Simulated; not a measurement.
Structures of equal composition on the (000-1) surface of 4H silicon carbide (C plane on top): (√3x√3)R30° B adatom at H3; (√3x√3)R30° B adatom at T4. The slabs share one bottom face, and each structure is named by its start. These are constructed structures in small cells; real faces may alloy, dewet or reconstruct in larger ones, and not all known structures of the face are among them. Slabs of about 11 Å with all that they carry, Fermi-Dirac smearing of 0.025 eV. Bottom of the slabs: H caps. Relaxed from the named starts with such symmetry as they have, on meshes of like density; energies extrapolated to zero smearing; no spin-orbit coupling, no U. Spin-polarised runs, if any, are marked in brackets, and their order is one that fits the cell; the others ran without spin. Where a second, spin-polarised start was run, the lower counts.

Host crystal: 4H silicon carbide, with a band gap (PBE, scalar-relativistic without spin-orbit coupling).

The numbers are results of r2SCAN, at the PBE geometry (plane waves to 500 eV, PAW), not measurements.

Task: Put the candidates in order of energy per 1x1 cell, lowest first, for r2SCAN, at the PBE geometry.

Result: (√3x√3)R30° B adatom at H3 (0.000 eV, gap 2.25 eV on the mesh), (√3x√3)R30° B adatom at T4 (0.297 eV (3 B–C bonds formed), gap 2.31 eV on the mesh)
